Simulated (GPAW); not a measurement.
Input and output of a self-consistent single point for BP (F-43m, 2 atoms in the cell) (GPAW).

Level of theory: PBEsol, GPAW PAW datasets PBEsol (made by gpaw-setup) (plane waves; GPAW).

```yaml
crystal:
  lattice:
    - [0.00000, 2.26607, 2.26607]
    - [2.26607, 0.00000, 2.26607]
    - [2.26607, 2.26607, 0.00000]
  atoms:
    - { symbol: B, position: [0.00000, 0.00000, 0.00000] }
    - { symbol: P, position: [0.25000, 0.25000, 0.25000] }
```

Reference input (self-consistent single point, DFT PBE, plane waves, GPAW PAW datasets PBE (gpaw-data 1.0.1)): mode = pw; ecut = 900 eV; xc = PBE; kpts = 10 10 10; mesh shift (steps) = 0 0 0; occupations.name = fixed-uniform; nbands = -4; convergence.density = 1e-05 e/electron; convergence.energy = 1e-05 eV/electron; convergence.bands = -2; symmetry.symmorphic = false; symmetry.tolerance = 0.0005. This run's input differs from it in these lines:

```diff
@@ -13,3 +13,3 @@
 calc = GPAW(mode=PW(900),
-            xc='PBE',
+            xc='PBEsol',
             kpts={'size': (10, 10, 10), 'gamma': True},
```

Its files differ too (potentials: GPAW PAW datasets PBEsol (made by gpaw-setup)).

Output, abridged:

```
     iter     time        total  log10-change:
                         energy   eigst   dens
iter:   1 --:--:--   -14.359453   +1.01
iter:   2 --:--:--   -14.250871   -0.22  -0.71
iter:   3 --:--:--   -13.741080   -0.48  -0.74
iter:   4 --:--:--   -13.729273   -1.46  -1.20
iter:   5 --:--:--   -13.718309   -1.77  -1.31
iter:   6 --:--:--   -13.717457   -2.23  -1.66
iter:   7 --:--:--   -13.709849   -3.01  -1.66
iter:   8 --:--:--   -13.707423   -2.97  -2.02
iter:   9 --:--:--   -13.707420   -4.74  -3.08
iter:  10 --:--:--   -13.707419c  -5.54  -3.08
iter:  11 --:--:--   -13.707401c  -5.38  -3.10
iter:  12 --:--:--   -13.707401c  -6.51  -3.60
iter:  13 --:--:--   -13.707401c  -6.96  -3.65
iter:  14 --:--:--   -13.707400c  -5.94  -3.70
iter:  15 --:--:--   -13.707399c  -7.32  -4.07
iter:  16 --:--:--   -13.707399c  -8.15c -4.81
iter:  17 --:--:--   -13.707399c  -8.25c -4.87
iter:  18 --:--:--   -13.707399c  -7.54c -4.77
iter:  19 --:--:--   -13.707399c  -7.63c -4.49
iter:  20 --:--:--   -13.707399c  -8.95c -4.79
iter:  21 --:--:--   -13.707399c  -9.67c -5.22c
Converged after 21 iterations.

Dipole moment: (-3.588904, -3.588904, -3.588904) |e|*Ang

Energy contributions relative to reference atoms: (reference = -9952.749089)

Kinetic:        +13.826055
Potential:      -12.072748
External:        +0.000000
XC:             -15.438834
Entropy (-ST):   +0.000000
Local:           -0.021872
SIC:             +0.000000
--------------------------
Free energy:    -13.707399
Extrapolated:   -13.707399

Showing only first 2 kpts
 Kpt  Band  Eigenvalues  Occupancy
  0     2      8.21828    2.00000
  0     3      8.21828    2.00000
  0     4     11.58885    0.00000
  0     5     11.58885    0.00000

  1     2      7.36345    2.00000
  1     3      7.43396    2.00000
  1     4     11.13906    0.00000
  1     5     12.70772    0.00000

Fermi level: 8.78324

Gap: 1.130 eV
Transition (v -> c):
   [... lines left out ...]
Direct/indirect transitions are different
Direct gap: 3.371 eV
Transition at: (s=0, k=0, n=3, [0.00, 0.00, 0.00])
Energy (eV): -13.707399

Forces in eV/Ang:
  0 B     0.00000   -0.00000   -0.00000
  1 P     0.00000   -0.00000    0.00000

Stress tensor:
     0.006644     0.000000    -0.000000
     0.000000     0.006644    -0.000000
    -0.000000    -0.000000     0.006644
Stress (GPa, Voigt): [ 1.0644  1.0644  1.0644 -0.     -0.      0.    ]
```

The run converged in 21 iterations. GPAW prints stress with tension positive. Against the reference run the gap on the mesh goes from 1.238 to 1.130 eV.

The starting cell comes from a database of computed structures (which also holds hypothetical and non-ambient phases and stackings), without a prior relaxation at this level.
